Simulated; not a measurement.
The reference is TiC in the rock salt structure (space group Fm-3m, No. 225; a = 4.333 Å; relaxed with 0.1 eV smearing). Axes: x, y, z lie along the cube axes.

(Cell as relaxed with PBE.)

Levels (PAW): PBE (420 eV, no SOC); PBEsol (420 eV, no spin-orbit coupling).

Each level relaxes its own structure.

```
base                      PBE   PBEsol
-------------------  --------  -------
volume per atom      10.17 Å³  9.89 Å³
lattice parameter a   4.333 Å  4.293 Å
band gap                 zero     zero
```

Modification: uniaxial stress, 2 GPa tension along x, with the cell and atoms free to relax against it.

```csv
quantity,PBE,PBEsol
shortest interatomic distance,2.165 Å,…
secant Young's modulus along x,450 GPa,…
```

Question: What does PBEsol give?

Answer: 
- shortest interatomic distance, PBEsol: 2.145 Å
- secant Young's modulus along x, PBEsol: 500 GPa

PBE's shortest interatomic distance lies 0.020 Å above PBEsol's (0.9 %); PBE's secant Young's modulus along x lies 48.0 GPa below PBEsol's. Neither level is exact; PBEsol is the comparison here, not a measurement.

Load acts through the strain it causes; cell and atoms are relaxed under it. Beyond what the load breaks, stability against distortions was not tested. The base started in Pnma and relaxed to Fm-3m at this level. All final runs are without spin polarisation.
